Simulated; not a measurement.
The reference is AlN in the rock salt structure (space group Fm-3m, No. 225; a = 4.045 Å; a model cell, its experimental status unchecked).

Levels (PAW): PBEsol (420 eV, scalar-relativistic without spin-orbit coupling); r2SCAN (500 eV, no spin-orbit coupling); HSE06 (420 eV, spin-orbit coupling left out).

One geometry, relaxed with PBEsol, under each level:

Notes on the quantities. hole mass: degenerate bands, along [100].

| level | band gap | lowest conduction level above the VBM at special points | electron mass | hole mass | pressure |
|---|---|---|---|---|---|
| PBEsol | 4.55 eV | X 4.55 eV; Γ 5.63 eV; U 5.76 eV; K 5.76 eV | 0.58 mₑ along k, 0.33 mₑ across (at X) | 0.33, 0.91, 0.91 mₑ (at Γ) | 0.00 GPa |
| r2SCAN | 5.47 eV | X 5.47 eV; Γ 6.45 eV; U 6.70 eV; K 6.70 eV | 0.57 mₑ along k, 0.34 mₑ across (at X) | 0.33, 0.90, 0.90 mₑ (at Γ) | -1.52 GPa |
| HSE06 | 6.02 eV | X 6.02 eV; Γ 7.18 eV; U 7.27 eV | – | – | – |

Single points use the geometry relaxed with PBEsol. Their cutoffs differ, which shifts pressures a little. The hybrid gap comes from the SCF mesh plus the semilocal run's edge points and a few special points and is an upper bound. Masses are band curvatures over ±0.01 Å⁻¹ around the edge. Along k means along the line from Γ to the band edge. No phonon test of stability was made. The base started in P3_121 and relaxed to Fm-3m at this level. This is not the structure that AlN has at room temperature and ambient pressure.
